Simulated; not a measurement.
Base system: SiS₂ (space group Ibam, No. 72; a = 5.803 Å, b = 9.892 Å, c = 5.546 Å; made of chains).

Computed with r2SCAN/PAW, scalar-relativistic without spin-orbit coupling.

Base values:

The gap between the host's bands is 3.31 eV.

Modification: hole doping at 2.0×10^21 cm⁻³ (0.318 per primitive cell of six atoms), with a uniform compensating background, the atoms relaxed at fixed cell, and a 300 K Fermi–Dirac width.

Problem. Estimate the effect on the gap between the host's bands.

Solution. The gap between the host's bands goes up by 0.09 eV (3.31 eV → 3.40 eV).

Problem. Predict the new Fermi level from band edge.

Solution. The Fermi level relative to the doped band's edge (positive inside the band; to 0.05 eV) is +0.15 eV.

Carriers are added with a uniform compensating background; total energy and stress of such cells depend on the potential's zero and are not compared; many-body gap narrowing is missing at this level. Stability against distortions was not tested. No dispersion term is included, though the crystal is made of layers, chains or molecules, so its spacings can come out too wide.
